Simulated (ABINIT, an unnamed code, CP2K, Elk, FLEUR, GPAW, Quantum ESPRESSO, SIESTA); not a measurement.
One structure in several programs: KTaO3 (Pm-3m, 5 atoms in the cell)

Self-consistent single point, at a second geometry (lattice scaled by 0.98). First geometry:

```
KTaO3
1.0
    3.99488     0.00000     0.00000
    0.00000     3.99488     0.00000
    0.00000     0.00000     3.99488
K Ta O
1 1 3
Direct
  0.50000   0.50000   0.50000
  0.00000   0.00000   0.00000
  0.00000   0.50000   0.00000
  0.50000   0.00000   0.00000
  0.00000   0.00000   0.50000
```

Shared settings, as the unnamed code writes them: kpoints.mp_grid.grid = 6 6 6; scf.occupations.method = fixed. Potentials and cutoffs stand in the table.

```tsv
code	model	ΔF from the first geometry (meV/atom)	pressure (GPa)	gap on the mesh (eV)	cutoff
FLEUR	PBEsol, all-electron FLAPW (FLEUR), scalar-relativistic valence	19.9	–	2.233	Kmax 4.7 1/bohr
GPAW	PBEsol, GPAW PAW datasets PBEsol (made by gpaw-setup)	26.0	–	2.194	950 eV
ABINIT	PBEsol, PAW (JTH v2.0 PBE PAW, files made for PBE)	26.7	12.61	2.193	24 Ha
Elk	PBEsol, all-electron FP-LAPW, Elk's shipped species files, default APW+lo basis	–	–	2.223	rgkmax 7
Quantum ESPRESSO	PBEsol, PseudoDojo standard norm-conserving (PBESOL) pseudopotentials	17.2	10.65	2.263	85 Ry
unnamed code	PBEsol, PAW files made with PBE	22.7	11.67	2.254	420 eV
CP2K	PBEsol, GPW, DZVP-MOLOPT-SR-GTH basis, GTH-PBE potentials (GTH_POTENTIALS)	12.6	9.55	2.150	grid 500 Ry
SIESTA	GGA PBEsol, numerical atomic orbitals TZP, PseudoDojo PBEsol standard norm-conserving potentials (rewritten from UPF to PSML)	23.9	12.42	2.022	grid 300 Ry
```

A dash marks a value that a program does not give, or that is left out as unsure.

Gaps are read on the mesh.

On the unnamed code's run: spin-orbit coupling is off.

The spread over the programs that give each value: ΔF from the first geometry within 14.1 meV/atom; pressure within 3.06 GPa; gap on the mesh within 0.241 eV.

CP2K and SIESTA use small atom-centred bases, whose incompleteness enters pressures, forces and empty levels differently from a plane-wave cutoff. FLEUR and Elk treat all electrons, but the usual bases taken here (sphere radii, linearisation, local orbitals, empty states) were not tested for convergence, so the values are no reference for the others. The unnamed code's pressure is given at a fixed set of plane waves, as the other plane-wave codes print theirs; with its correction for the finite basis it is 12.04 GPa (the shift of 0.37 GPa shows how far the cutoff is from converged). The pressure of GPAW is left out: its cutoff lies under the one at which its stress was checked. In the pressure, Quantum ESPRESSO (by 1.02) and CP2K (by 2.12) lie more than 1 GPa from the median of the plane-wave programs. In the gap, SIESTA (by 0.202) lies more than 0.12 eV from the median of the plane-wave programs.

The starting cell comes from a database of computed structures (which also holds hypothetical and non-ambient phases and stackings), without a prior relaxation at this level. For this run, on top of that: lattice scaled by 0.98.

Keys are those of the unnamed code.
